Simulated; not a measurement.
Band offset of AlN/ZnO (10-10) on ZnO by the potential line-up, from a (10-10) superlattice of 3 layers of AlN and 5 of ZnO (both in the wurtzite type), in-plane lattice that of ZnO; the cell holds Al6N6Zn10O10. Offsets are the edge of ZnO less that of AlN.

Methods: PBE (plane waves to 420 eV, PAW); HSE06 (plane waves to 420 eV, PAW). Geometries and values that name no level are of the first. Spin–orbit coupling is left out; PBE gaps are too small against experiment. Its k-point mesh 7×5×1, Fermi–Dirac width 0.01 eV. HSE06 ran on meshes of its own (6×4×4); its edges and gaps are taken over the mesh and over extra points off it, mostly where PBE has its edges.

| quantity (eV) | AlN | ZnO |
|---|---|---|
| valence edge over the bulk's mean potential (HSE06) | 2.359 | 1.813 |
| conduction edge over the same (HSE06) | 6.823 | 4.239 |

In the superlattice the mean electrostatic potential energy in ZnO lies -0.094 eV against that in AlN (PBE).

### Question
Work out the offsets.

### Answer
Valence: 1.813 − (2.359) + (-0.094) = -0.64 eV. Conduction: 4.239 − (6.823) + (-0.094) = -2.68 eV.
